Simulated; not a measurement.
# Computed paths: N vacancy in beta Ge3N4, charge state +1

Consider N vacancy in beta Ge3N4, charge state +1. These are PBE, PAW (plane waves to 420 eV) values and carry that method's errors.

Settings: 84 host sites, the relaxed PBE lattice, one k-point at (0.250, 0.250, 0.250), smearing 0.01 eV, spin-restricted, no image-charge correction. Energies are static. The charge state is imposed; whether it is stable for some Fermi level was not computed. Forms of the defect that were not tried may lie lower.

Barriers: single points on a 2×2×2 k-point mesh shifted by half a step along c at the bands' geometries.

```csv
Route,Start site over the lowest site run (eV),Hop (Å),Forward barrier (eV),Backward barrier (eV),Neighbours at the start,Neighbours at the saddle,Saddle order,"Forward, on the band's own sampling (eV)"
a nearby N atom hops onto the vacant site (strongly reconstructed ends),0.16,3.04,2.51,2.63,"Ge at 1.86, 2 Ge at 1.87 Å","Ge at 1.84, Ge at 1.93 Å","not checked, on a symmetry element",2.50
a nearby N atom hops onto the vacant site (strongly reconstructed ends),0.16,2.97,2.60,2.74,3 Ge at 1.87 Å,"Ge at 1.82, Ge at 1.90 Å","not checked, on a symmetry element",2.59
a nearby N atom hops onto the vacant site (strongly reconstructed ends),0.16,3.00,3.39,3.56,"2 Ge at 1.86, Ge at 1.89 Å","Ge at 1.83, Ge at 2.12, Ge at 2.19 Å",not checked,3.40
```

Paths come from nudged elastic bands with a climbing image. Of the routes that converged and passed our checks, the lowest saddle point lies 2.68 eV above the lowest of the sites run (a nearby N atom hops onto the vacant site (strongly reconstructed ends)); other sites, such as split forms, and other routes may lie lower. A band can be held on a symmetry element, so unchecked saddle points there may be too high. A further band (a nearby N atom hops onto the vacant site, 2.88 Å) gave 3.14 eV forward on its own sampling, 3.16 eV above the lowest site run, but a shoulder points to a second hump between its images, so it is not taken as a result. A further band (a nearby N atom hops onto the vacant site, 3.02 Å) gave 3.39 eV forward on its own sampling, 3.41 eV above the lowest site run, but a shoulder points to a second hump between its images, so it is not taken as a result. A further band (a nearby N atom hops onto the vacant site, 3.00 Å) gave 3.43 eV forward on its own sampling, 3.44 eV above the lowest site run, but a shoulder points to a second hump between its images, so it is not taken as a result.
